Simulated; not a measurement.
Given:

```
CELL_PARAMETERS angstrom
      2.62334     0.00000     0.00000
      0.00000     2.62334     0.00000
      0.00000     0.00000     2.62334
ATOMIC_POSITIONS crystal
  Pt 0.00000 0.00000 0.00000
```

Level of theory: PBE, rigid bands (plane waves, PAW, scalar-relativistic). Condition of this run: functional PBE, cell relaxed with it. How the cell was made: cell and atoms relaxed with PBE.

Problem. For narrow interconnects the product ρ₀λ of bulk resistivity and mean free path ranks metals, the lower the better. What is it here?

Solution. 3.6 ×10⁻¹⁶ Ω·m².

Problem. And the Drude plasma energy and the root-mean-square Fermi velocity at 300 K?

Solution. 11.4 eV; 8.0e5 m/s.

A metal at this level (no band gap); rigid bands, thermally averaged at 300 K, both spins. Spin-orbit coupling is left out, which matters with elements this heavy. τ is one relaxation time for all states; the product of resistivity and mean free path takes one path for all states instead.

Pt (Pm-3m) is not the form stable at room temperature and pressure; it is a metastable, high-pressure, high- or low-temperature or hypothetical form.
